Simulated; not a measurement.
Surface dipole of O on the unreconstructed (111) surface of fcc Al against coverage, at the site 'hollow Al-Al-Al over Al at depth 4.6 Å', the lowest in the largest cell among the sites where it stayed whole and in place in three cells or more (slabs this thin don't tell apart sites within some 0.05 eV). Each cell holds one O; the change of the work function counts from the clean slab in the same cell, the adsorption energy from ½ O2(g) (no zero-point or thermal terms).

Method: PBE (plane waves to 420 eV, PAW).

Slabs of 4 planes (7.0 Å), the lower half held, dipole-corrected, Fermi-Dirac smearing 0.1 eV, no spin-orbit coupling.

```json
[
 {"area an adsorbate A (Å²)": "63.7", "k-mesh": "4x4", "Δφ (eV)": "-0.04", "E_ads (eV)": "-4.30", "height (Å)": "0.80", "moment of the cell (μB)": "0.00"},
 {"area an adsorbate A (Å²)": "28.3", "k-mesh": "6x6", "Δφ (eV)": "-0.08", "E_ads (eV)": "-4.27", "height (Å)": "0.81", "moment of the cell (μB)": "0.00"},
 {"area an adsorbate A (Å²)": "7.1", "k-mesh": "12x12", "Δφ (eV)": "0.83", "E_ads (eV)": "-4.67", "height (Å)": "0.72", "moment of the cell (μB)": "0.00"}
]
```

**Question.** Work out the dipole that each adsorbate adds along the outward normal, from the Helmholtz relation, and say how it changes with coverage.

**Answer.** A sheet of dipoles p at n = 1/A per area shifts the vacuum level, Δφ = −e n p/ε₀, so p = −ε₀ A Δφ/e with ε₀ = 0.005526 e/(V·Å) and 1 e·Å = 4.803 D. A = 63.7 Å²: p = 0.014 e·Å = 0.07 D. A = 28.3 Å²: p = 0.013 e·Å = 0.06 D. A = 7.1 Å²: p = -0.033 e·Å = -0.16 D. In the two thinner layers the dipole is close to zero: shifts of -0.04 and -0.08 eV are too small for slabs of 4 planes to settle its sign. In the densest layer (A = 7.1 Å²) it clearly points into the surface (negative end outward, raising the work function).

Topping's model of dipoles that weaken each other is not fitted: it wants three cells n × n with a clear dipole that keeps its sign and shrinks with coverage.

Binding. From the thinnest to the densest layer E_ads moves by -0.37 eV: binding is stronger in the densest layer, and the rows between don't fall in order. The k-meshes are equally dense in all three cells, but the slabs are thin, which leaves some hundredths of an eV open.
